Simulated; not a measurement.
# PbI2, response to strain

The reference is PbI2 in the CdI2 type structure (space group P-3m1, No. 164).

```
PbI2
1.0
    4.55901     0.00000     0.00000
   -2.27951     3.94822     0.00000
    0.00000     0.00000     6.97266
Pb I
1 2
Cartesian
  0.00000   0.00000   0.00000
  0.00000   2.63215   1.88919
  2.27951   1.31607   5.08348
```

Cartesian axes are those of the cell as printed.

Strains are applied to the cell and any free atomic positions relax; under biaxial strain the out-of-plane vector relaxes too; under stress the whole cell relaxes.

Levels (PAW): PBE-D3(BJ) (420 eV, scalar-relativistic without spin-orbit coupling); PBEsol-D3(BJ) (420 eV, no SOC).

The base cell above is that of PBE-D3(BJ); each level relaxes its own structures. The k-meshes are Γ-centred, 8×8×5 (PBE-D3(BJ)) and 9×9×5 (PBEsol-D3(BJ)) for the base cell. They have no point at k_z = 1/2, where the band edges of this structure lie, so gaps read on them can be slightly off and shifts of 0.01 to 0.02 eV should be taken as about zero.

```json
[
 {"case": "biaxial strain −0.56 %, plane normal [001], relaxed out of plane", "shift of the gap caused by the change, PBE-D3(BJ)": "+0.01 eV", "shift of the gap caused by the change, PBEsol-D3(BJ)": "0.00 eV"},
 {"case": "biaxial strain +1.84 %, plane normal [001], relaxed out of plane", "shift of the gap caused by the change, PBE-D3(BJ)": "-0.02 eV", "shift of the gap caused by the change, PBEsol-D3(BJ)": "-0.01 eV"},
 {"case": "isotropic strain −5.67 %", "shift of the gap caused by the change, PBE-D3(BJ)": "-0.35 eV", "shift of the gap caused by the change, PBEsol-D3(BJ)": "-0.41 eV"},
 {"case": "uniaxial strain ε_zz = +4.71 %", "shift of the gap caused by the change, PBE-D3(BJ)": "+0.16 eV", "shift of the gap caused by the change, PBEsol-D3(BJ)": "+0.18 eV"},
 {"case": "uniaxial stress, 1 GPa compression along z", "shift of the gap caused by the change, PBE-D3(BJ)": "-0.22 eV", "shift of the gap caused by the change, PBEsol-D3(BJ)": "-0.10 eV"}
]
```

The two levels differ by at most about 0.12 eV. Both give the largest fall of the gap under isotropic compression and a rise under stretching along z.

With I and Pb present, leaving out spin-orbit coupling can change the band edges. Beyond what the load breaks, stability against distortions was not tested.
